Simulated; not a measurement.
Here is the system:

```
CELL_PARAMETERS angstrom
      0.03212     1.79368     1.79368
      1.79368     0.03212     1.79368
      1.79368     1.79368     0.03212
ATOMIC_POSITIONS crystal
  B  0.00034 0.00034 0.00034
  N  0.24966 0.24966 0.24966
```

Calculation: r2SCAN, rigid bands (plane waves, PAW, scalar-relativistic). Condition of this run: biaxial stress in (111) of 27 GPa (compression positive) (the target of the relaxation). Geometry: cell and atoms relaxed with PBEsol, then loaded as said.

Question: What conductivity effective mass do dilute electrons have at 300 K, taken from the conductivity averaged over directions?

Answer: 0.38 mₑ.

Question: What conductivity effective mass do dilute holes have at 300 K, taken from the conductivity averaged over directions?

Answer: 0.64 mₑ.

Question: And the band gap?

Answer: 4.97 eV at this level; semilocal functionals usually fall short of the measured gap.

Rigid bands, one relaxation time for all states, no polarons. Spin-orbit coupling is left out. Geometry: cell and atoms relaxed with PBEsol.
